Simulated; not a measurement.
Take Li in the bcc (W type) structure (space group Im-3m, No. 229; a = 3.435 Å) as the base.

The other end (x = 1) is K in the bcc (W type) structure (space group Im-3m, No. 229): 73.56 Å³/atom, gap zero.

The values are results of PBE, scalar-relativistic without spin-orbit coupling, not measurements.

Base values:

The volume per atom comes out as 20.27 Å³ and the space group is Im-3m (No. 229).

Now apply this change: a fraction x = 0.25 of the Li sites is given to K, ordered in a cell of 4 atoms (starting symmetry Cmmm) and fully relaxed.

Starting cell:

```xyz
4
Lattice="-2.0326 2.0326 -2.0326 2.0326 -2.0326 -2.0326 -8.1305 -8.1305 0.0000" Properties=species:S:1:pos:R:3 pbc="T T T"
K      0.0000     0.0000     0.0000
Li    -6.0979    -6.0979    -2.0326
Li    -4.0653    -4.0653     0.0000
Li    -2.0326    -2.0326    -2.0326
```

### Question
Predict the new volume per atom and space group.

### Answer
The volume per atom grows by 11.46 Å³ to 31.73 Å³; the space group goes from Im-3m (No. 229) to P4/mmm (No. 123).

Each cell is one ordered arrangement of few atoms, which overstates ordering effects compared with a random alloy. Whether these cells are dynamically stable was not tested. Under x(K) = 0.25, 4 atoms, Cmmm the cell changed shape so far that it is another structure.
